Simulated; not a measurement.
Step 2 of the relaxation of N interstitial in CuAl2 (I4/mcm), charge 0: positions (Å) and forces (eV/Å). Computed with PBE, PAW (plane waves to 420 eV). 4×4×4 shifted k-points, no spin polarisation. The relaxation began from host sites. No random moves were made, so the site's symmetry is held. Other starts of this defect can end lower.

```
49
Lattice="6.0572 6.0572 0.0000 -6.0572 6.0572 0.0000 0.0000 0.0000 9.7533" Properties=species:S:1:pos:R:3:forces:R:3 pbc="T T T"
Al    -0.9669     2.0629     2.4397   -0.0283    0.0280   -0.0276
Al    -4.0307     5.0395    -0.0112   -0.6241   -0.3526   -0.2726
Al     0.9523     2.0763     0.0010   -0.0261    0.0261    0.0232
Al    -0.9866     4.0152    -0.0238    0.3909   -0.3909   -0.4978
Al    -2.1006     5.1292     2.5200   -0.0266    0.0266    0.7302
Al    -4.0603     7.0889     2.5433   -0.1364    0.1364    0.0031
Al     0.9657     3.9955     2.4397   -0.0280    0.0283   -0.0276
Al    -2.0109     7.0593    -0.0112    0.3526    0.6241   -0.2726
Al     2.0821     5.0903    -0.0106   -0.0581   -0.0116   -0.0004
Al    -0.9503     8.1440     2.4580   -0.0060    0.0260    0.0154
Al     3.9979     5.0880     2.4433    0.0348   -0.0348    0.0063
Al     2.0917     6.9942     2.4796   -0.0075    0.0075   -0.0087
Al     0.9409     8.1449    -0.0279   -0.0012    0.0012   -0.0057
Al    -0.9699    10.0557     0.0058   -0.0348    0.0348    0.0027
Al     3.9956     7.0038    -0.0106    0.0116    0.0581   -0.0004
Al     0.9419    10.0361     2.4580   -0.0260    0.0060    0.0154
Cu     0.0118     0.0019     1.2290    0.1664    0.0084   -0.0255
Cu    -0.0212    -0.0023     3.6772   -0.0523   -0.0027    0.0339
Cu    -3.0555     2.9753     1.2207   -0.2233   -0.6021    0.0608
Cu    -3.0286     3.0293     3.6510    0.0465    0.1058   -0.1313
Cu     3.0267     3.0168     1.2290   -0.0084   -0.1664   -0.0255
Cu     3.0310     3.0498     3.6772    0.0027    0.0523    0.0339
Cu     0.0533     6.0842     1.2207    0.6021    0.2233    0.0608
Cu    -0.0007     6.0572     3.6510   -0.1058   -0.0465   -0.1313
Al    -0.9614     2.0650     7.3016   -0.0007    0.0066    0.0244
Al    -3.9937     5.0961     4.8780   -0.0162   -0.0146    0.0102
Al     0.9510     2.0776     4.8889   -0.0604    0.0604    0.1146
Al    -0.9524     3.9810     4.8740    0.0621   -0.0621   -0.0217
Al    -2.0448     5.0734     7.2286   -0.0163    0.0163   -0.0690
Al    -3.9646     6.9933     7.3019    0.0216   -0.0216   -0.0511
Al     0.9636     3.9900     7.3016   -0.0066    0.0007    0.0244
Al    -2.0675     7.0224     4.8780    0.0146    0.0162    0.0102
Al     2.0758     5.1061     4.8842   -0.0195   -0.0326    0.0056
Al    -0.9526     8.1209     7.2987    0.0167   -0.0315   -0.0188
Al     3.9930     5.0928     7.3052    0.0183   -0.0183    0.0131
Al     2.0863     6.9996     7.2624   -0.0221    0.0221    0.0037
Al     0.9621     8.1237     4.8641    0.0053   -0.0053    0.0220
Al    -0.9570    10.0429     4.8949   -0.0012    0.0012   -0.0211
Al     3.9798     7.0101     4.8842    0.0326    0.0195    0.0056
Al     0.9650    10.0384     7.2987    0.0315   -0.0167   -0.0188
Cu     0.0042     0.0011     6.1020    0.0323    0.0186    0.0019
Cu     0.0053     0.0008     8.5345    0.0875    0.0497    0.0457
Cu    -3.0301     3.0177     6.0715   -0.0056    0.0084   -0.0133
Cu    -3.0384     2.9910     8.5009   -0.0488   -0.1417   -0.1049
Cu     3.0275     3.0244     6.1020   -0.0186   -0.0323    0.0019
Cu     3.0278     3.0233     8.5345   -0.0497   -0.0875    0.0457
Cu     0.0109     6.0587     6.0715   -0.0084    0.0056   -0.0133
Cu     0.0376     6.0671     8.5009    0.1417    0.0488   -0.1049
N     -2.2530     5.2817     0.6351   -0.4043    0.4043    0.5483
```

The cell's energy here lies 1.18 eV above the relaxed end, reached after 12 steps.
